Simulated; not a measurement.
For SiGe (model structure, started from the MnP type, Pnma, No. 62, 8 atoms in the cell), PBEsol (PAW) gives:

| Quantity | Result |
|---|---|
| volume per atom | 17.29 Å³/atom |
| enthalpy of formation | 0.294 eV/atom |

Q: What does PBE-D3(BJ) (plane waves, PAW) give for the same quantities?

A: 
- equilibrium volume per atom: 17.22 Å³/atom (drops by 0.4 %)
- formation enthalpy: 0.303 eV/atom (grows by 0.009 eV/atom)

Changes are worked out from the printed values.

Unless a cell is named, each level is at its own relaxed cell (PBEsol 17.29, PBE-D3(BJ) 17.22 Å³/atom).

Caveats: a distance lies near a switch of the dispersion term, which can move the cell (PBE-D3(BJ)). The program's density-functional and Hartree–Fock values are scalar-relativistic unless marked +SOC, with PAW data made under PBE.

A model structure was made by putting elements into a prototype or built by hand; it is no filed structure, need not be a known phase, and can be a saddle point held by its symmetry.
